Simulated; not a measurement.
## What Sn on a Pb site, symmetric start does to PbTe

Consider a 16-atom supercell of PbTe in the rock salt structure (space group Fm-3m, No. 225; a = 6.5694 Å) at its relaxed geometry.

Now apply this change: one Pb atom is replaced by Sn, atoms relaxed at fixed cell.

Level of theory: PBE (PAW; 420 eV plane waves; spin-orbit coupling left out), earlier PAW set. Γ-centred 3×3×3 mesh, Fermi–Dirac width 0.01 eV.

The pressure goes from zero to -0.3 GPa and the largest displacement of a host atom from its site in the perfect cell amounts to 0.04 Å. The mean distance from the defect site to its nearest host atoms drops by 3.5 pm (328 pm → 325 pm).

Final structure:

```xyz
16
Lattice="0.0000 6.5694 6.5694 6.5694 0.0000 6.5694 6.5694 6.5694 0.0000" Properties=species:S:1:pos:R:3 pbc="T T T"
Te     0.0000     0.0000     0.0000
Te     3.2847     3.2847     0.0352
Te     3.2847     0.0352     3.2847
Te     6.5342     3.2847     3.2847
Te     0.0352     3.2847     3.2847
Te     3.2847     6.5342     3.2847
Te     3.2847     3.2847     6.5342
Te     6.5694     6.5694     6.5694
Sn     3.2847     3.2847     3.2847
Pb     6.5694     6.5694     3.2847
Pb     6.5694     3.2847     6.5694
Pb     9.8541     6.5694     6.5694
Pb     3.2847     6.5694     6.5694
Pb     6.5694     9.8541     6.5694
Pb     6.5694     6.5694     9.8541
Pb     9.8541     9.8541     9.8541
```

Other magnetic orders, which the real material may have, were not ruled out. The cell is small, so the values are those of an ordered compound at a high defect concentration; dilute-limit values will differ. The defect started on the symmetric site and kept its symmetry, so it may sit on a saddle. Starting moments died away, wholly or in part, for Sn on a Pb site; another magnetic solution may exist. The defect cell is spin-polarised and ends with 0.0 μB.
